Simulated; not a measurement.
A structure of Ru 8H (hcchchhc) (a stacking that need not occur in nature) off equilibrium:

```xyz
8
Lattice="2.6946 0.0000 0.0000 -1.3473 2.3336 0.0000 0.0000 0.0000 17.6012" Properties=species:S:1:pos:R:3 pbc="T T T"
Ru     0.0000     0.0000     0.0000
Ru     0.0000     3.1115     2.2001
Ru     0.0000     1.5557     4.4003
Ru     0.0000     0.0000     6.6005
Ru     0.0000     1.5557     8.8006
Ru     0.0000     3.1115    11.0008
Ru     0.0000     1.5557    13.2009
Ru     0.0000     3.1115    15.4011
```

Computed with PBE (plane waves to 420 eV, PAW). Spin–orbit coupling is left out; the runs are not spin-polarised. Its k-point mesh 21×21×3, Fermi–Dirac width 0.05 eV.

Q: What forces act on the atoms (eV/Å, in the order given), and what is the pressure?

A: 
```json
[
 {"atom": "Ru1", "Fx": "0.000", "Fy": "0.000", "Fz": "0.145"},
 {"atom": "Ru2", "Fx": "0.000", "Fy": "0.000", "Fz": "-0.619"},
 {"atom": "Ru3", "Fx": "0.000", "Fy": "0.000", "Fz": "0.619"},
 {"atom": "Ru4", "Fx": "0.000", "Fy": "0.000", "Fz": "-0.145"},
 {"atom": "Ru5", "Fx": "0.000", "Fy": "0.000", "Fz": "-0.091"},
 {"atom": "Ru6", "Fx": "0.000", "Fy": "0.000", "Fz": "0.570"},
 {"atom": "Ru7", "Fx": "0.000", "Fy": "0.000", "Fz": "-0.570"},
 {"atom": "Ru8", "Fx": "0.000", "Fy": "0.000", "Fz": "0.091"}
]
```

Pressure: -0.52 GPa.
